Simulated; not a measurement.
Base system: ZnCu2SnS4 (space group I-4, No. 82; a = 5.4685 Å, c = 10.9351 Å).

(Cell as relaxed with PBE.)

Levels (PAW, earlier PAW set): PBE (420 eV, no spin-orbit coupling); r2SCAN (500 eV, spin-orbit coupling left out).

Each level relaxes its own structure.

```tsv
base	PBE	r2SCAN
volume per atom	20.44 Å³	19.83 Å³
lattice parameter a	546.8 pm	541.4 pm
band gap	zero	0.47 eV
```

It is then changed as follows: the cell is scaled by 0.9450 in all directions; the atoms relax in the strained cell.

```json
[
 {"quantity": "valley order (the lowest conduction-band minima on the path, energy above the VBM, named in the base's zone)", "PBE": "Γ 0.53 eV; X (0, 0, 1/2) 0.80 eV; M (1/2, 1/2, 1/2) 1.37 eV", "r2SCAN": "Γ 1.01 eV; X (0, 0, 1/2) 1.22 eV; M (1/2, 1/2, 1/2) 1.68 eV"},
 {"quantity": "largest internal atomic displacement", "PBE": "0.029 Å", "r2SCAN": "0.034 Å"},
 {"quantity": "hole mass", "PBE": "0.12 mₑ along c, 0.60 mₑ across (at Γ)", "r2SCAN": "0.19 mₑ along c, 0.57 mₑ across (at Γ)"}
]
```

Both order the valleys alike; PBE's largest internal atomic displacement lies 0.005 Å below r2SCAN's. Neither level is exact; r2SCAN is the comparison here, not a measurement.

Masses are band curvatures over ±0.01 Å⁻¹ around the edge. Whether these cells are dynamically stable was not tested. All final runs are without spin polarisation. Gaps under 0.05 eV, about the width of the smearing, are given as zero. A zero or small gap of ZnCu2SnS4 can be the functional's error rather than a property of the material.
